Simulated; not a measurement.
```
Rh
1.0
    2.72515     0.00000     0.00000
   -1.36258     2.36005     0.00000
    0.00000     0.00000    24.19896
Rh
11
Direct
  0.00000   0.00000   0.00021
  0.33333   0.66667   0.09118
  0.00000   0.00000   0.18234
  0.33333   0.66667   0.27307
  0.00000   0.00000   0.36375
  0.33333   0.66667   0.45443
  0.00000   0.00000   0.54511
  0.33333   0.66667   0.63584
  0.00000   0.00000   0.72701
  0.33333   0.66667   0.81798
  0.66667   0.33333   0.90909
```

The numbers are results of PBE (plane waves to 420 eV, PAW), not measurements. Scalar-relativistic, without spin–orbit coupling. Its k-point mesh 27×27×4, Fermi–Dirac width 0.1 eV.

This stack holds a planar fault. Which, and at what energy?

1 × E fault in 2H of Rh (in a parent form that need not be the stable one), layers chhhhhhhhcc; about -245 mJ/m² each.
